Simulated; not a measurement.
For TiSi (model structure, started from the WC type, P-6m2, No. 187, 2 atoms in the cell), PBEsol (PAW) gives:

| Quantity | Value |
|---|---|
| equilibrium lattice constant a | 2.836 Å |
| lattice parameter c | 4.182 Å |
| formation enthalpy | -0.570 eV/atom |

What does PBE-D3(BJ) (PAW) give for the same quantities?


- lattice constant a: 2.817 Å (drops by 0.7 %)
- lattice parameter c: 4.174 Å (shrinks by 0.2 %)
- formation enthalpy: -0.581 eV/atom (moves by -0.011 eV/atom)

Changes are worked out from the printed values.

Unless a cell is named, each level is at its own relaxed cell (PBEsol 14.56, PBE-D3(BJ) 14.34 Å³/atom).

The program's density-functional and Hartree–Fock values are scalar-relativistic unless marked +SOC, with PAW data made under PBE.

A model structure was made by putting elements into a prototype or built by hand; it is no filed structure, need not be a known phase, and can be a saddle point held by its symmetry.
